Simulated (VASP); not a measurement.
## La2O3: stress against strain

La2O3 (a-type, P-3m1, 15.946 Å³/atom and stress up to 0.14 GPa in the relaxed cell, c along z) under an equal strain ε along x and y, with z held. PBEsol in VASP (plane waves, PAW), 600 eV, 10×10×6 Γ-centred mesh, Gaussian smearing 0.05 eV; ions are relaxed, or left where forces stay under 0.02 eV/Å, within the symmetry of each cell. Stress is positive for a compressed cell.

Here s stands for strain and y for stress xx.

```
strain (%)  stress xx (GPa)
----------  ---------------
-3.00                     ?
-1.50                  5.53
-1.00                  3.55
-0.50                  1.67
0.00                  -0.12
0.50                  -1.80
1.00                  -3.40
1.50                  -4.92
```

Fit y against s with a straight line, and predict the withheld value at s = -3.00.

Means: s 0, y 0.073. About the means, the sum of products is -24.360 and the sum of squares of s is 7.0000; the slope is their ratio. Least squares gives y = 0.073 - 3.4800·s. Residuals (row less fit): 0.237, -0.003, -0.143, -0.193, -0.133, 0.007, 0.227; standard error 0.191 (degrees of freedom: 5). The slope gives the elastic constants C11 + C12 = 348 ± 7 GPa (± standard error of the fit, which holds the terms cut off). At the withheld row, y = 0.073 - 3.4800 × (-3.0) = 10.513 GPa. The calculation gives 12.07 GPa, 1.557 GPa above the prediction (9.2 % of the range of y in the table). The row lies outside the fitted rows, so this is an extrapolation. From the scatter of the fitted rows alone, a prediction at this place has a standard error of 0.298 GPa, so the miss is 5.2 times that.

A polynomial of degree 2 through the 12 other runs of the series gives 12.02 there, so most of the miss is curvature that the fit leaves out. Rows are the converged runs of the series near zero and its far end, less any whose ions stayed unrelaxed beside relaxed ones; series whose fitted rows scatter by over a few per cent of the range, as at a crossing or softening among them, aren't shown in this form. Most that stay on the fit to the last digits aren't either.
